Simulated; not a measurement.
Ni on the Ga site (Ni_Ga) in wurtzite GaN: one set of geometries, relaxed with PBE, evaluated (PAW, plane waves to 420 eV, 500 eV under r2SCAN) with PBE, r2SCAN.

Details: 96-site cell; 2×2×2 shifted k-points; start: the Ga site; charged states image-corrected; no Hubbard U; energies good to tenths of an eV; flagged in the runs: a host whose relaxation on this sampling wasn't shown to rest.

```tsv
quantity	PBE	r2SCAN
host gap (eV)	1.71	2.12
ε(0/−1) above the VBM (eV)	1.51	1.48
neutral formation energy against alpha gallium, fcc Ni, ferromagnetic (eV)	3.13	2.97
largest moment on one atom at charge 0 (μB)	1.59	1.73
largest moment on one atom at charge −1 (μB)	1.37	1.52
```

PBE narrows the gap by 0.41 eV against r2SCAN, the highest level run, while the level shown lies at the same height above the valence-band maximum in both, within the accuracy of these energies.

The program is a first-principles code.
